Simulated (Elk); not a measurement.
**How far to go with the k-point mesh: Y (P-3m1, 2 atoms in the cell)**

```
Y
1.0
    1.81953    -3.15151     0.00000
    1.81953     3.15151     0.00000
    0.00000     0.00000     5.71281
Y
2
Cartesian
  1.81953   1.05051   1.47820
  1.81953  -1.05051   4.28461
```

Method of the run: PBE, all-electron FP-LAPW, Elk's shipped species files, default APW+lo basis run with Elk 10.2.4.

Base settings: xctype = 20; rgkmax = 7; stype = 3; swidth = 0.00367493 Ha; ngridk = 5 5 3.

Only quantities that move along the ladder and can be compared are tabulated.

The starting cell has typed, rounded lattice constants, without a prior relaxation at this level. Its lattice was rescaled by up to half a per cent. One atom was moved a little off its site on purpose. Values depend on the basis (sphere radii, cutoffs, local orbitals), which need not be converged. Without a gap this mesh is coarse (it stands for a supercell whose shortest vector is 17 Å).

Steps (ngridk): 2 2 1; 2 2 2; 3 3 2; 4 4 3; 5 5 3; 6 6 4; 10 10 6; 12 12 7; 14 14 8; 17 17 9.

**Question.** What is the coarsest ngridk that holds the free energy within 5 meV/atom of the last step, with all finer ones?

**Answer.** 10 10 6; the step before is off by 5.4 meV/atom.

```csv
ngridk,free energy less the last step's (meV/atom)
2 2 1,-612.35
2 2 2,-472.35
3 3 2,41.38
4 4 3,16.59
5 5 3,14.97
6 6 4,-5.39
10 10 6,-0.40
12 12 7,0.05
14 14 8,-0.51
17 17 9,0.00
```
